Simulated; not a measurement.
Start of a relaxation of WSSe on WSSe on WSSe on WSSe (WSSe trigonal-prismatic (1H); facing S atop Se, which symmetry holds and which is mostly a maximum against sliding):

```yaml
crystal:
  lattice:
    - [3.22148, 0.00000, 0.00000]
    - [-1.61074, 2.78989, 0.00000]
    - [0.00000, 0.00000, 40.30000]
  atoms:
    - { symbol: S, position: [0.66667, 0.33333, 0.22333] }
    - { symbol: W, position: [0.33333, 0.66666, 0.26129] }
    - { symbol: Se, position: [0.66667, 0.33333, 0.30397] }
    - { symbol: S, position: [0.66667, 0.33333, 0.38089] }
    - { symbol: W, position: [0.00000, 0.00000, 0.41886] }
    - { symbol: Se, position: [0.66667, 0.33333, 0.46154] }
    - { symbol: S, position: [0.66667, 0.33333, 0.53846] }
    - { symbol: W, position: [0.33333, 0.66666, 0.57643] }
    - { symbol: Se, position: [0.66667, 0.33333, 0.61911] }
    - { symbol: S, position: [0.66667, 0.33333, 0.69603] }
    - { symbol: W, position: [0.00000, 0.00000, 0.73400] }
    - { symbol: Se, position: [0.66667, 0.33333, 0.77667] }
```

All values below come from PBE+D3(BJ) (plane waves to 420 eV, PAW). No spin–orbit coupling. Its k-point mesh 12×12×1, Fermi–Dirac width 0.01 eV. A dipole correction is on.

Held fixed: the whole cell; free forces relaxed under 0.012 eV/Å.

Task: What does it relax into, and how much energy is released?

Result: The energy falls by 0.227 eV, and the end has space group P3m1, which the start had and the run cannot lower; the largest move of an atom within the cell is 0.682 Å (S1).

```yaml
crystal:
  lattice:
    - [3.22148, 0.00000, 0.00000]
    - [-1.61074, 2.78989, 0.00000]
    - [0.00000, 0.00000, 40.30000]
  atoms:
    - { symbol: S, position: [0.66667, 0.33333, 0.20639] }
    - { symbol: W, position: [0.33333, 0.66667, 0.24467] }
    - { symbol: Se, position: [0.66667, 0.33333, 0.28729] }
    - { symbol: S, position: [0.66667, 0.33333, 0.37532] }
    - { symbol: W, position: [0.00000, 0.00000, 0.41353] }
    - { symbol: Se, position: [0.66667, 0.33333, 0.45615] }
    - { symbol: S, position: [0.66667, 0.33333, 0.54380] }
    - { symbol: W, position: [0.33333, 0.66667, 0.58201] }
    - { symbol: Se, position: [0.66667, 0.33333, 0.62463] }
    - { symbol: S, position: [0.66667, 0.33333, 0.71257] }
    - { symbol: W, position: [0.00000, 0.00000, 0.75078] }
    - { symbol: Se, position: [0.66667, 0.33333, 0.79343] }
```
